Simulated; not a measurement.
Start of a relaxation of (AlP)7/(InP)7 zinc blende (110) superlattice on AlAs:

```xyz
28
Lattice="4.0512 0.0000 0.0000 0.0000 5.7272 0.0000 0.0000 0.0000 28.4006" Properties=species:S:1:pos:R:3 pbc="T T T"
Al     0.0000     0.0000     0.0000
P      2.0256     1.4318     0.0000
Al     2.0256     2.8636     1.8934
P      0.0000     4.2954     1.8934
Al     0.0000     0.0000     3.7868
P      2.0256     1.4318     3.7868
Al     2.0256     2.8636     5.6802
P      0.0000     4.2954     5.6802
Al     0.0000     0.0000     7.5736
P      2.0256     1.4318     7.5736
Al     2.0256     2.8636     9.4670
P      0.0000     4.2954     9.4670
Al     0.0000     0.0000    11.3604
P      2.0256     1.4318    11.3604
In     2.0256     2.8636    13.3890
P      0.0000     4.2954    13.3890
In     0.0000     0.0000    15.5528
P      2.0256     1.4318    15.5528
In     2.0256     2.8636    17.7167
P      0.0000     4.2954    17.7167
In     0.0000     0.0000    19.8805
P      2.0256     1.4318    19.8805
In     2.0256     2.8636    22.0443
P      0.0000     4.2954    22.0443
In     0.0000     0.0000    24.2082
P      2.0256     1.4318    24.2082
In     2.0256     2.8636    26.3720
P      0.0000     4.2954    26.3720
```

Calculation: PBE (plane waves to 420 eV, PAW). No spin–orbit coupling. Its k-point mesh 6×4×1, Fermi–Dirac width 0.01 eV.

Held fixed: cell quantities a, b, angles; free forces relaxed under 0.02 eV/Å.

What does it relax into, and how much energy is released?

The energy falls by 0.454 eV, and the end has space group Pmm2, which the start had and the run cannot lower.

```xyz
28
Lattice="4.0512 0.0000 0.0000 0.0000 5.7272 0.0000 0.0000 0.0000 28.4824" Properties=species:S:1:pos:R:3 pbc="T T T"
Al     0.0000    -0.0190    -0.0081
P      2.0256     1.3191     0.0301
Al     2.0256     2.8207     1.8944
P      0.0000     4.2021     1.8739
Al     0.0000    -0.0511     3.7857
P      2.0256     1.3407     3.7927
Al     2.0256     2.8111     5.6965
P      0.0000     4.2052     5.6965
Al     0.0000    -0.0511     7.6074
P      2.0256     1.3407     7.6004
Al     2.0256     2.8207     9.4987
P      0.0000     4.2021     9.5192
Al     0.0000    -0.0190    11.4012
P      2.0256     1.3191    11.3630
In     2.0256     2.8719    13.4219
P      0.0000     4.4137    13.3945
In     0.0000     0.0275    15.5857
P      2.0256     1.5415    15.6065
In     2.0256     2.8990    17.7721
P      0.0000     4.4060    17.7641
In     0.0000     0.0346    19.9377
P      2.0256     1.5401    19.9377
In     2.0256     2.8990    22.1033
P      0.0000     4.4060    22.1114
In     0.0000     0.0275    24.2898
P      2.0256     1.5415    24.2690
In     2.0256     2.8719    26.4535
P      0.0000     4.4137    26.4810
```
